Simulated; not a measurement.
Start from YN in the rock salt structure (space group Fm-3m, No. 225; a = 4.856 Å).

Modification: full substitution Y → Rb; the structure is relaxed again.

Levels (PAW): PBEsol (420 eV, no spin-orbit coupling); r2SCAN (500 eV, without spin-orbit coupling).

The geometry is relaxed with PBEsol.

- PBEsol largest site moment: 1.84 μB
- PBEsol pressure: 0.0 GPa
- PBEsol magnetic state: ferromagnetic

Q: How does going to r2SCAN change the largest site moment, pressure and magnetic state?

A: The largest site moment grows by 0.06 μB (1.84 μB → 1.90 μB); the pressure goes from zero to 1.1 GPa; the magnetic state stays ferromagnetic.

The magnetic state is the one reached from the starting moments; the real material's order can differ, and small cells can't hold many antiferromagnetic ones. Single points use the geometry relaxed with PBEsol. Their cutoffs differ, which shifts pressures a little. No phonon test of stability was made. As relaxed here, RbN is a hypothetical phase, not in the database extracts checked.
